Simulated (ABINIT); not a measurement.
Input and output of a self-consistent single point for Li (P6_3/mmc, 4 atoms in the cell) (ABINIT).

Level of theory: PBE, norm-conserving pseudopotentials (PseudoDojo nc-sr-05 PBE standard) (plane waves; ABINIT).

The change in words: lattice scaled by 0.98. Reference geometry:
```
Li
1.0
    3.08597     0.00000     0.00000
   -1.54299     2.67253     0.00000
    0.00000     0.00000    10.38989
Li
4
Cartesian
  0.00000   0.00000   0.00000
  0.00000   0.00000   5.19494
  0.00000   1.78169   2.59747
  1.54299   0.89084   7.79241
```

Reference input (self-consistent single point, DFT, PBE, plane waves, norm-conserving pseudopotentials (PseudoDojo nc-sr-05 PBE standard)): pseudos = [Li.upf]; ecut = 74 Ry; ixc = 11; occopt = 3; tsmear = 0.00367493 Ha; ngkpt = 16 16 5; nshiftk = 1; shiftk = 0 0 0; potentials = PseudoDojo nc-sr-05 PBE standard; nband = 11; kptopt = 1; nstep = 50. This run's input differs from it in these lines:

```diff
@@ -3,6 +3,6 @@
 pseudos "Li.upf"
-acell 3.0859751470 3.0859751470 10.3898860000 Angstrom
+acell 3.0242551977 3.0242551977 10.1820880000 Angstrom
 rprim
-         1.0000000000   -0.0000000921    0.0000000000
-        -0.4999999203    0.8660254498    0.0000000000
+         1.0000000000   -0.0000000978    0.0000000000
+        -0.4999999153    0.8660254527    0.0000000000
          0.0000000000    0.0000000000    1.0000000000
```

Output (repeated stretches shortened):

```
--- !BeginCycle
solver: {iscf: 7, nstep: 50, nline: 4, wfoptalg: 0, }
tolerances: {tolvrs: 1.00E-11, }
...

     iter   Etot(hartree)      deltaE(h)  residm     vres2
 ETOT  1  -28.799786045548    -2.880E+01 9.304E-02 8.200E-01
 ETOT  2  -28.818206014149    -1.842E-02 4.519E-03 1.099E-01
 ETOT  3  -28.818214127738    -8.114E-06 6.326E-04 1.683E-03
 ETOT  4  -28.818214164436    -3.670E-08 9.839E-05 1.194E-04
 ETOT  5  -28.818214167393    -2.957E-09 1.506E-04 2.068E-06
 ETOT  6  -28.818214167523    -1.300E-10 1.754E-05 4.454E-08
 ETOT  7  -28.818214167525    -1.901E-12 2.348E-05 6.681E-10
 ETOT  8  -28.818214167525    -4.974E-14 2.065E-05 1.083E-11
 ETOT  9  -28.818214167525    -5.116E-13 4.912E-06 1.232E-13
 At SCF step    9       vres2   =  1.23E-13 < tolvrs=  1.00E-11 =>converged.

 Cartesian components of stress tensor (hartree/bohr^3)
  sigma(1 1)= -9.75609022E-06  sigma(3 2)=  0.00000000E+00
  sigma(2 2)= -9.75609024E-06  sigma(3 1)=  0.00000000E+00
  sigma(3 3)=  1.46763581E-05  sigma(2 1)= -1.36324696E-15

 ----iterations are completed or convergence reached----

 reduced coordinates (array xred) for    4 atoms
       0.000000000000      0.000000000000      0.000000000000
       0.000000000000      0.000000000000      0.500000000000
       0.333333333333      0.666666666667      0.250000000000
       0.666666666667      0.333333333333      0.750000000000
 cartesian forces (eV/Angstrom) at end:
    1     -0.00000000000000     0.00000000000000    -0.00000000000000
   [... lines left out ...]
 Fermi (or HOMO) energy (hartree) =   0.01469   Average Vxc (hartree)=  -0.25665
   [... lines left out ...]
total_energy        : -2.88182141675253E+01
total_energy_eV     : -7.84183487872220E+02
band_energy         : -1.36870263137843E+01
...

-Cartesian components of stress tensor (GPa)         [Pressure=  4.7425E-02 GPa]
- sigma(1 1)= -2.87034036E-01  sigma(3 2)=  0.00000000E+00
- sigma(2 2)= -2.87034036E-01  sigma(3 1)=  0.00000000E+00
- sigma(3 3)=  4.31793290E-01  sigma(2 1)= -4.01081034E-11

 Calculation completed.
```

The run converged in 9 iterations. Against the reference run the free energy falls by 2.6 meV/atom and the pressure goes from -0.72 to 0.05 GPa.

The starting cell comes from a database of computed structures (which also holds hypothetical and non-ambient phases and stackings), without a prior relaxation at this level. Its lattice was rescaled by a random factor within 2.5 % of one. For this run, on top of that: lattice scaled by 0.98.

Cost on one core of a shared machine: roughly 60 s.
